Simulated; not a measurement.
Starting geometry of a relaxation of a model of amorphous carbon (C64), as a machine-learned potential (CHGNet) and a short ab initio anneal left it, thermal displacements included (the thermostat lags, so the frame can be far hotter than the set 300 K). It is a model cell: composition and starting density were chosen by hand, and all elements were melted together.

```yaml
crystal:
  lattice:
    - [8.41779, 0.00000, 0.00000]
    - [0.00000, 8.41779, 0.00000]
    - [0.00000, 0.00000, 8.41779]
  atoms:
    - { symbol: C, position: [0.62565, 0.84078, 0.35427] }
    - { symbol: C, position: [0.77542, 0.17302, 0.27204] }
    - { symbol: C, position: [0.86026, 0.64319, 0.81080] }
    - { symbol: C, position: [0.15315, 0.76261, 0.59832] }
    - { symbol: C, position: [0.38089, 0.47629, 0.12337] }
    - { symbol: C, position: [0.99157, 0.22554, 0.43591] }
    - { symbol: C, position: [0.36219, 0.92081, 0.85423] }
    - { symbol: C, position: [0.86431, 0.99741, 0.76945] }
    - { symbol: C, position: [0.87490, 0.08772, 0.15893] }
    - { symbol: C, position: [0.24755, 0.05166, 0.82275] }
    - { symbol: C, position: [0.41257, 0.91753, 0.01288] }
    - { symbol: C, position: [0.06527, 0.80331, 0.45763] }
    - { symbol: C, position: [0.89344, 0.86378, 0.48735] }
    - { symbol: C, position: [0.37022, 0.19966, 0.46491] }
    - { symbol: C, position: [0.38671, 0.21238, 0.62505] }
    - { symbol: C, position: [0.48361, 0.55168, 0.38369] }
    - { symbol: C, position: [0.10081, 0.57333, 0.05317] }
    - { symbol: C, position: [0.35815, 0.96801, 0.30077] }
    - { symbol: C, position: [0.14176, 0.01430, 0.09047] }
    - { symbol: C, position: [0.55645, 0.96986, 0.24594] }
    - { symbol: C, position: [0.89918, 0.74931, 0.23554] }
    - { symbol: C, position: [0.58933, 0.41694, 0.42312] }
    - { symbol: C, position: [0.23481, 0.19315, 0.72986] }
    - { symbol: C, position: [0.44622, 0.36133, 0.88032] }
    - { symbol: C, position: [0.69353, 0.17534, 0.95545] }
    - { symbol: C, position: [0.33373, 0.80224, 0.57838] }
    - { symbol: C, position: [0.42576, 0.81330, 0.73539] }
    - { symbol: C, position: [0.10478, 0.14630, 0.33947] }
    - { symbol: C, position: [0.70868, 0.78601, 0.00863] }
    - { symbol: C, position: [0.93537, 0.59916, 0.66063] }
    - { symbol: C, position: [0.37800, 0.81868, 0.41801] }
    - { symbol: C, position: [0.61313, 0.15751, 0.23046] }
    - { symbol: C, position: [0.61697, 0.82175, 0.74456] }
    - { symbol: C, position: [0.11169, 0.62869, 0.68145] }
    - { symbol: C, position: [0.72276, 0.72305, 0.83693] }
    - { symbol: C, position: [0.07229, 0.72570, 0.30367] }
    - { symbol: C, position: [0.10903, 0.03441, 0.94177] }
    - { symbol: C, position: [0.17231, 0.61812, 0.24785] }
    - { symbol: C, position: [0.30149, 0.45138, 0.85987] }
    - { symbol: C, position: [0.95189, 0.04899, 0.89899] }
    - { symbol: C, position: [0.51300, 0.72114, 0.39309] }
    - { symbol: C, position: [0.94424, 0.62090, 0.96985] }
    - { symbol: C, position: [0.12314, 0.32354, 0.68338] }
    - { symbol: C, position: [0.84155, 0.25409, 0.39518] }
    - { symbol: C, position: [0.51125, 0.25303, 0.74969] }
    - { symbol: C, position: [0.25144, 0.09030, 0.40886] }
    - { symbol: C, position: [0.57364, 0.87719, 0.07650] }
    - { symbol: C, position: [0.85532, 0.71771, 0.07758] }
    - { symbol: C, position: [0.78058, 0.40067, 0.45419] }
    - { symbol: C, position: [0.47839, 0.35213, 0.04736] }
    - { symbol: C, position: [0.28880, 0.96828, 0.12858] }
    - { symbol: C, position: [0.59417, 0.24617, 0.07369] }
    - { symbol: C, position: [0.82960, 0.95949, 0.62002] }
    - { symbol: C, position: [0.01364, 0.34453, 0.56253] }
    - { symbol: C, position: [0.03411, 0.06758, 0.21541] }
    - { symbol: C, position: [0.83415, 0.10882, 0.00782] }
    - { symbol: C, position: [0.81151, 0.83699, 0.35399] }
    - { symbol: C, position: [0.33096, 0.53616, 0.28033] }
    - { symbol: C, position: [0.90655, 0.46667, 0.56523] }
    - { symbol: C, position: [0.68973, 0.99435, 0.72549] }
    - { symbol: C, position: [0.50396, 0.27634, 0.36360] }
    - { symbol: C, position: [0.24764, 0.50131, 0.00799] }
    - { symbol: C, position: [0.64150, 0.15559, 0.77671] }
    - { symbol: C, position: [0.18634, 0.47792, 0.73790] }
```

Method: PBE, scalar-relativistic without spin-orbit coupling (plane waves to 420 eV, PAW). Sampling: one k-point at (1/4, 1/4, 1/4); Fermi-Dirac width 0.05 eV; no spin polarisation. One k-point is coarse where levels lie close to the Fermi energy, as here: forces can move by some tenths of an eV/Å on a denser mesh. The cell may change its shape at fixed volume.

Cut-offs for bonds: C-C 1.76 Å.

Problem. What does the relaxation do?

Solution. The energy falls by 218 meV/atom in 17 steps, and the largest force component goes from 6.60 to 0.016 eV/Å. The calculation finished and met its thresholds. Stress components of up to 3.1 GPa stay. Mean coordination at one set of cut-offs (metal atoms count anions alone where O, N, F or Cl are present): C 3.00 to 3.06.

Problem. Which 12 atoms move most, and how (Å, apart from the cell's own change and a common shift)?

Solution. 
| atom | dx | dy | dz |
|---|---|---|---|
| C46 | 0.31 | 0.23 | -0.33 |
| C42 | 0.14 | 0.26 | 0.18 |
| C25 | -0.15 | -0.27 | 0.08 |
| C57 | -0.16 | -0.26 | 0.09 |
| C63 | -0.16 | -0.15 | 0.22 |
| C17 | 0.15 | 0.25 | 0.07 |
| C23 | 0.03 | -0.18 | -0.23 |
| C61 | 0.20 | -0.14 | 0.12 |
| C27 | 0.08 | 0.20 | -0.15 |
| C59 | -0.24 | -0.04 | 0.11 |
| C14 | 0.26 | 0.02 | 0.02 |
| C30 | -0.09 | -0.06 | 0.23 |
